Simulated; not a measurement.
Start of a relaxation of (Al,In)As alloy cell AlIn7As8 (zinc blende start), prepared with a machine-learned potential:

```xyz
32
Lattice="-6.1320 6.1321 6.1320 6.1322 -6.1321 6.1322 6.1320 6.1321 -6.1320" Properties=species:S:1:pos:R:3 pbc="T T T"
In     6.1047     3.0430    -3.0386
In     6.1265     0.0009    -0.0474
In     6.1594    -3.0441     3.0930
In     3.0716     6.1330    -3.0185
In     0.0425     0.0508     0.0425
Al     3.0413     3.0455     0.0248
In     3.0236     0.0509     3.0236
In     6.1054     3.0880     3.0389
In     3.0930    -3.0441     6.1594
In     0.0059     6.0797     0.0059
Al     0.0248     3.0454     3.0413
In     3.0602     6.0797     3.0602
In    -0.0474     0.0009     6.1265
In     3.0389     3.0880     6.1054
In    -3.0185     6.1330     3.0716
In    -3.0386     3.0430     6.1047
As     1.5343    -1.5263     4.5995
As     7.6652     1.5234     1.5332
As     1.6372     4.5067    -1.4338
As    -1.4276     1.6286     4.4938
As     1.5331     1.7236     1.5331
As     4.4999     4.5068     1.4289
As     4.6029     1.5247     4.6029
As    -4.6002     4.6057     4.5985
As    -1.4338     4.5068     1.6372
As     1.5331     7.6604     1.5331
As     1.4289     4.5067     4.4999
As     4.5954    -4.6074     4.5954
As     1.5332     1.5234     7.6652
As     4.5986     4.6057    -4.6002
As     4.4938     1.6286    -1.4277
As     4.5995    -1.5263     1.5343
```

Level of theory: PBE (plane waves to 420 eV, PAW). Scalar-relativistic, without spin–orbit coupling. Its k-point mesh 3×3×3, Fermi–Dirac width 0.01 eV.

Held fixed: nothing of the cell; free forces relaxed under 0.03 eV/Å.

**Question.** What does it relax into, and how much energy is released?

**Answer.** The energy falls by 0.036 eV, and the end has space group Fmm2, which the start had and the run cannot lower.

```xyz
32
Lattice="-6.1223 6.1284 6.1223 6.1266 -6.1284 6.1266 6.1223 6.1284 -6.1223" Properties=species:S:1:pos:R:3 pbc="T T T"
In     6.0937     3.0681    -3.0305
In     6.0930     0.0003    -0.0228
In     6.1541    -3.0673     3.0930
In     3.0926     6.1287    -3.0361
In     0.0258     0.0554     0.0258
Al     3.0363     3.0707     0.0270
In     3.0375     0.0554     3.0375
In     6.0969     3.0611     3.0357
In     3.0930    -3.0673     6.1541
In     0.0310     6.0745     0.0310
Al     0.0270     3.0707     3.0363
In     3.0323     6.0745     3.0323
In    -0.0228     0.0003     6.0930
In     3.0357     3.0611     6.0969
In    -3.0361     6.1287     3.0926
In    -3.0305     3.0681     6.0937
As     1.5542    -1.5270     4.5940
As     7.6561     1.5031     1.5338
As     1.6312     4.5237    -1.4506
As    -1.4266     1.6229     4.4899
As     1.5316     1.7090     1.5316
As     4.5139     4.5237     1.4321
As     4.6150     1.5026     4.6150
As    -4.6132     4.6014     4.5915
As    -1.4506     4.5237     1.6312
As     1.5316     7.6761     1.5316
As     1.4321     4.5237     4.5139
As     4.5748    -4.6258     4.5748
As     1.5338     1.5031     7.6561
As     4.5915     4.6014    -4.6132
As     4.4899     1.6229    -1.4266
As     4.5940    -1.5270     1.5542
```
